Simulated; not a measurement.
# Effect of pressure −1 GPa on ZrO2

The reference is ZrO₂ (space group Pca2_1, No. 29; a = 5.287 Å, b = 5.073 Å, c = 5.098 Å).

The change: hydrostatic tension (pressure −1 GPa).

Level of theory: Kohn–Sham DFT with the r2SCAN functional, run with PAW and 500 eV plane waves, without spin-orbit coupling. Settings: 5×5×5 k-points, 0.05 eV Fermi–Dirac smearing.

```tsv
quantity	base	changed	shift
volume per atom	11.39 Å³	11.45 Å³	+0.06 Å³
density	5.99 g/cm³	5.96 g/cm³	-0.03 g/cm³
shortest interatomic distance	3.851 bohr	3.855 bohr	+0.004 bohr
enthalpy H = E + PV relative to the base's energy	–	-0.07 eV/atom	–
band gap	4.40 eV	4.39 eV	-0.01 eV
gap character	indirect, Γ → k = (0.200, 0.400, 0.400) in the run's primitive reciprocal basis	indirect, Γ → k = (0.200, 0.400, 0.400) in the run's primitive reciprocal basis	–
smallest direct gap	4.52 eV	4.52 eV	0.00 eV
valence-band top at Γ (three highest levels, from the VBM)	0.00, -0.12, -0.27 eV	0.00, -0.12, -0.27 eV	–
```

Final structure:

```yaml
crystal:
  lattice:
    - [5.29651, 0.00000, 0.00000]
    - [0.00000, 5.07986, 0.00000]
    - [0.00000, 0.00000, 5.10686]
  atoms:
    - { symbol: Zr, position: [0.03047, 0.26619, 0.24942] }
    - { symbol: Zr, position: [0.96953, 0.73381, 0.74942] }
    - { symbol: Zr, position: [0.53047, 0.73381, 0.24942] }
    - { symbol: Zr, position: [0.46953, 0.26619, 0.74942] }
    - { symbol: O, position: [0.36509, 0.06661, 0.10604] }
    - { symbol: O, position: [0.63491, 0.93339, 0.60604] }
    - { symbol: O, position: [0.86509, 0.93339, 0.10604] }
    - { symbol: O, position: [0.13491, 0.06661, 0.60604] }
    - { symbol: O, position: [0.22819, 0.53552, 0.00054] }
    - { symbol: O, position: [0.77181, 0.46448, 0.50054] }
    - { symbol: O, position: [0.72819, 0.46448, 0.00054] }
    - { symbol: O, position: [0.27181, 0.53552, 0.50054] }
```

Load acts through the strain it causes; cell and atoms are relaxed under it. Whether these cells are dynamically stable was not tested. This is not the structure that ZrO2 has at room temperature and ambient pressure.
